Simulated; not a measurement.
Adsorption energy and surface dipole of H on the 1x1 (111) surface of fcc Ag, one in a 1x1 cell, started at the site 'hollow Ag-Ag-Ag over Ag at depth 2.4 Å', worked from the runs' numbers; total energies count from the potentials' own zero.

Level of theory: PBE (plane waves to 420 eV, PAW).

Slab: 5 atoms, 7.1 Å thick at the start under the adsorbate (thin: gaps and levels are the slab's own); k 12x12x1, smearing 0.1 eV, dipole-corrected; 2 atoms held, the rest relaxed; symmetry of the start imposed; no spin, no spin-orbit, no U, no dispersion correction. At the end it is bonded to 3 Ag. In PBE it is, or lies within 0.03 eV of, the lowest of the starts that converged.

```json
[
 {"quantity": "slab with the adsorbate", "value": "-30377.130 eV"},
 {"quantity": "clean slab, same cell and mesh", "value": "-30361.527 eV"},
 {"quantity": "reference, ½ H2(g)", "value": "-15.872 eV"},
 {"quantity": "area of the cell", "value": "7.45 Å²"},
 {"quantity": "change of the step from the bottom to the top vacuum level", "value": "0.482 eV"}
]
```

### Question
What is the adsorption energy against this reference?

### Answer
E(slab + adsorbate) − E(slab) − E(reference) = 0.27 eV, so in this state the adsorbate is less stable than in the reference, at a coverage of 13.42 a nm².

### Question
What dipole does adsorption add to the slab along the outward normal (Helmholtz relation, ε₀ = 0.005526 e/(V·Å))?

### Answer
p = −ε₀·A·ΔV = -0.020 e·Å = -0.10 D; its negative end points to the vacuum, which raises the vacuum level.
